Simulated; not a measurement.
The parent structure is BaTiO3 (space group P4mm, No. 99; a = 3.973 Å, c = 4.112 Å).

Method: r2SCAN (PAW, scalar-relativistic without spin-orbit coupling), earlier PAW set.

For the base:

| Quantity | Value |
|---|---|
| Gap between the host's bands | 2.23 eV |

Perturbation: electron doping at 2.0×10^22 cm⁻³ (1.30 per cell), with a uniform compensating background at fixed cell and a 300 K Fermi–Dirac width.

**Question.** How does this affect the gap between the host's bands, Fermi level from band edge, gap character and largest internal atomic displacement?

**Answer.** The gap between the host's bands goes up by 1.40 eV, from 2.23 eV to 3.63 eV; the Fermi level relative to the doped band's edge (positive inside the band; to 0.05 eV) comes out as +1.10 eV; the gap character is indirect, A → Γ; the largest internal atomic displacement is 0.128 Å.

Carriers are added with a uniform compensating background; total energy and stress of such cells depend on the potential's zero and are not compared; many-body gap narrowing is missing at this level. Stability against distortions was not tested. All final runs are without spin polarisation. k-point labels follow each cell's own Brillouin zone.
